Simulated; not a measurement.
Start of a relaxation of a bare Ir wire along [110], 7 atoms a period:

```xyz
7
Lattice="16.5000 0.0000 0.0000 0.0000 15.0000 0.0000 0.0000 0.0000 2.7365" Properties=species:S:1:pos:R:3 pbc="T T T"
Ir     5.5135     7.5000     2.7365
Ir     6.8818     5.5650     1.3682
Ir     6.8818     9.4350     1.3682
Ir     8.2500     7.5000     0.0000
Ir     9.6182     5.5650     1.3682
Ir     9.6182     9.4350     1.3682
Ir    10.9865     7.5000     0.0000
```

These are PBE (plane waves to 420 eV, PAW) values and carry that method's errors. Mesh 1×1×22. No spin polarisation, so a magnetic state wasn't tested. Isolated but for its images some 11 Å away. An idealised model, cut from the bulk lattice. Values not marked SOC lack spin–orbit coupling. Fermi–Dirac width 0.05 eV. Atoms and the period are free.

Question: What does it relax into, and how much energy is released?

Answer: The free energy falls by 0.948 eV a period.

```xyz
7
Lattice="16.5000 0.0000 0.0000 0.0000 15.0000 0.0000 0.0000 0.0000 2.6387" Properties=species:S:1:pos:R:3 pbc="T T T"
Ir     5.6454     7.5000     2.6387
Ir     6.9039     5.6271     1.3193
Ir     6.9039     9.3729     1.3193
Ir     8.2500     7.5000     0.0000
Ir     9.5961     5.6271     1.3193
Ir     9.5961     9.3729     1.3193
Ir    10.8546     7.5000     0.0000
```
